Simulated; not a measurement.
**S vacancy (MgS (Fm-3m) host)**

Method: PBE, PAW (plane waves to 420 eV). Cell: 64 sites, 2×2×2 repeats of a cell of 8 atoms; final energies on a 2×2×2 shifted mesh. Site at the start: the S site. Finite-size correction: monopole term and site-potential alignment. Dielectric constants: PBE linear response of the host. Host gap at this level: 2.76 eV. These values are not converged in cell size to better than tenths of an eV. PBE underestimates the host's gap, which shifts levels and can delocalise carriers. Spin–orbit coupling is left out. Each state is the lowest found from its start.

Formation energies E_f are given with the Fermi level at the valence-band maximum. Chemical conditions: Mg-rich (Δμ(S) = -2.90 eV; only phases computed here count, gases as isolated molecules at 0 K); S-rich (Δμ(S) = 0.00 eV; only phases computed here count, gases as isolated molecules at 0 K). Reference phases: S: S8 molecule in a box.

Charges with a result: +2, +1, 0, −1. Others weren't obtained, and one of them could lie lower, also by skipping a charge.

| charge | moment (μB) | point group | largest move off a lattice site (Å) | image correction with alignment (eV) | E_f, Mg-rich (eV) | E_f, S-rich (eV) |
|---|---|---|---|---|---|---|
| +2 | not spin-polarised | Oh | 0.20 | 0.05 | -2.07 | 0.82 |
| +1 | 1.0 | Oh | 0.09 | -0.08 | -0.60 | 2.30 |
| 0 | not spin-polarised | near Oh | 0.09 | 0.00 | 1.28 | 4.18 |
| −1* | 0.9 | – | 0.10 | – | – | – |

* At this level the carrier isn't localised at the defect: at charge −1 electrons occupy the conduction band. Such a state is shallow or no state of the defect, and this cell gives it no level.

Point groups are those of the whole cell at tolerances of 0.03 and 0.1 Å ("near" where only the looser one holds); none is given for unsettled states.

Transition levels above the valence-band maximum: ε(+2/+1) = 1.48 eV; ε(+1/0) = 1.88 eV. On the lower envelope of the bound states, inside the gap: (+2/+1) at 1.48 eV; (+1/0) at 1.88 eV.

All states together cost around 40 core-minutes (rough).
